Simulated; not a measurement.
Data:

```xyz
2
Lattice="0.0000 0.0000 -3.8222 -1.9232 2.7199 -1.9111 1.9232 2.7199 -1.9111" Properties=species:S:1:pos:R:3 pbc="T T T"
Cl     0.0000     4.0739    -5.7332
Cu     0.0000     0.0059    -3.8222
```

No spin polarisation.

Level of theory: PBE, PAW, cutoff 420 eV, no SOC. Settings: 11×11×11 k-points, 0.05 eV Fermi–Dirac smearing.

Predict the pressure, valence-band top at Γ and band gap.

The pressure (mean of the normal stresses, compression positive) comes out as -1.1 kbar. The valence-band top at Γ (three highest levels, from the VBM) is 0.00, -0.01, -0.01 eV. The band gap is 0.52 eV.

A biaxial case was relaxed in a doubled cell and then solved in the primitive one. The cells carry an imposed strain or load. No phonon test of stability was made. No Hubbard U is applied. The final runs are not spin-polarised. The cell was made from CuCl in the zinc blende structure (space group F-43m, No. 216) by this change: biaxial strain +0.29 %, plane normal [110], relaxed out of plane.
